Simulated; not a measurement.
Base system: Se (space group P3_121, No. 152; a = 4.039 Å, c = 5.121 Å; made of chains).

Levels (PAW): PBEsol (420 eV, no SOC); r2SCAN (500 eV, spin-orbit coupling left out).

The geometry is relaxed with PBEsol.

- PBEsol electron mass = 0.087 mₑ (at H)
- PBEsol lowest conduction level above the VBM at special points = H 0.39 eV; A 0.82 eV; L 1.22 eV; M 1.35 eV
- PBEsol smallest direct gap = 0.45 eV
- PBEsol width of the top valence band = 2.58 eV

Task: How does going to r2SCAN change the electron mass, lowest conduction level above the VBM at special points, smallest direct gap and width of the top valence band?

Result: The electron mass changes from 0.087 mₑ (at H) to 0.100 mₑ along c, 0.13 mₑ across (at H); the lowest conduction level above the VBM at special points goes from H 0.39 eV; A 0.82 eV; L 1.22 eV; M 1.35 eV to H 0.67 eV; A 1.00 eV; L 1.45 eV; M 1.62 eV; the smallest direct gap rises by 0.28 eV to 0.73 eV; the width of the top valence band rises by 0.06 eV to 2.64 eV.

Single points use the geometry relaxed with PBEsol. Effective masses come from finite differences of ±0.01 Å⁻¹. Whether these cells are dynamically stable was not tested. No dispersion term is included in the PBEsol runs.
